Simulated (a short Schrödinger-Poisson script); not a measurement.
Solved with a short Schrödinger-Poisson script written for these runs: 1D Poisson equation in equilibrium, electrons quantum, Hartree (BenDaniel-Duke, 12 states a valley, the channel's in-plane mass for all, wave functions ending at the dielectric), parabolic valleys, classical holes, full ionisation, no traps, pinning or gate leakage.

Stack: symmetric double-gate stack, ZrO2 on p-type Ge(100), at 400 K.

From the gate side: 4.3 nm ZrO2; 2 nm Ge, acceptors 7e15 cm⁻³; 4.3 nm ZrO2.

Constants are typed, rounded textbook-type inputs, not results; the design itself was drawn at random and stands for no fabricated device. ZrO2: permittivity 25, conduction-band edge (eV) 1.4, gap (eV) 5.7, electron mass (mₑ) 0.3. Ge: permittivity 16, conduction-band edge (eV) 0, gap (eV) 0.664, Nv at 300 K (cm⁻³) 6e18.

Channel valleys (confinement mass, in-plane density-of-states mass, number): L4 0.12, 0.295, 4. At the gates, both at one voltage, the conduction-band edge of layer 1 lies 1.5 eV − eVg above the Fermi level of the channel. Gaps are held at their typed values at every temperature. Mesh 0.03 nm at interfaces.

Problem. Give the gate voltage at 1e11 electrons/cm² (V); the sheet density of all electrons at Vg = 0.8 V (cm⁻²); the capacitance of both gates at Vg = 0.8 V (μF/cm²).

Solution. gate voltage at 1e11 electrons/cm² (V): 0.71; sheet density of all electrons at Vg = 0.8 V (cm⁻²): 9.01e11; capacitance of both gates at Vg = 0.8 V (μF/cm²): 2.77. Only the L valleys are kept; under strong confinement the Δ valleys of Ge fill too.
